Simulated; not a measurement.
The reference is HgSe in the zinc blende structure (space group F-43m, No. 216; a = 6.063 Å). Axes: x, y, z lie along the cube axes.

Structures relaxed with LDA (PAW; 420 eV plane waves; no spin-orbit coupling).

Base:

Simulated powder pattern, Cu Kα1, λ = 1.54056 Å (kinematic, ideal powder, no thermal factors, no anomalous dispersion; the 8 strongest lines at most, above 2 %, up to 2θ = 90°):

| 2θ (°) | I/Imax (%) | hkl |
|---|---|---|
| 25.42 | 100 | (111) |
| 29.44 | 16 | (200) |
| 42.12 | 67 | (220) |
| 49.84 | 50 | (311) |
| 61.09 | 11 | (400) |
| 67.25 | 20 | (331) |
| 76.98 | 24 | (422) |
| 82.62 | 16 | (333) |

After one change:

Simulated powder pattern, Cu Kα1, λ = 1.54056 Å (kinematic, ideal powder, no thermal factors, no anomalous dispersion; the 8 strongest lines at most, above 2 %, up to 2θ = 90°):

```json
[
 {"2θ (°)": "25.23", "I/Imax (%)": "99"},
 {"2θ (°)": "25.62", "I/Imax (%)": "100"},
 {"2θ (°)": "29.44", "I/Imax (%)": "32"},
 {"2θ (°)": "41.62", "I/Imax (%)": "23"},
 {"2θ (°)": "42.12", "I/Imax (%)": "89"},
 {"2θ (°)": "49.52", "I/Imax (%)": "34"},
 {"2θ (°)": "50.18", "I/Imax (%)": "31"},
 {"2θ (°)": "61.10", "I/Imax (%)": "23"}
]
```

Name the change that was made.
(A) tensor shear ε_xy = +1.14 %
(B) tensor shear ε_xy = +0.29 %
(C) tensor shear ε_xy = +2.00 %
(D) tensor shear ε_xy = +1.43 %

A, tensor shear ε_xy = +1.14 %. Its volume per atom is 27.86 Å³ against 27.86 Å³, and its space group is Imm2 (No. 44).

The cells carry an imposed strain or load. No phonon test of stability was made. All final runs are without spin polarisation.
